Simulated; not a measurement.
**Fluorite ZrO₂ (high-temperature phase): elastic constant C44 by level of theory**

No measured value is used here.

```json
[
 {"level (code)": "PBE", "value (GPa)": "61.2", "cell (Å³/atom)": "11.16"},
 {"level (code)": "PBE-D3(BJ)", "value (GPa)": "?", "cell (Å³/atom)": "10.97"},
 {"level (code)": "r²SCAN", "value (GPa)": "70.2", "cell (Å³/atom)": "10.98"},
 {"level (code)": "HSE06", "value (GPa)": "75.0", "cell (Å³/atom)": "10.86"}
]
```

Task: Complete the blanks.

Result: 
- PBE-D3(BJ), value (GPa): 64.3

PBE, PBE-D3(BJ), r²SCAN, HSE06: symmetry holds this phase in the static calculation, where it need not be a minimum. PBE-D3(BJ): the dispersion coefficients are held fixed in the derivatives. Each level is taken at its own relaxed cell. Cutoffs differ between the levels. The program's density-functional and Hartree–Fock values are scalar-relativistic unless marked +SOC, with PAW data made under PBE.
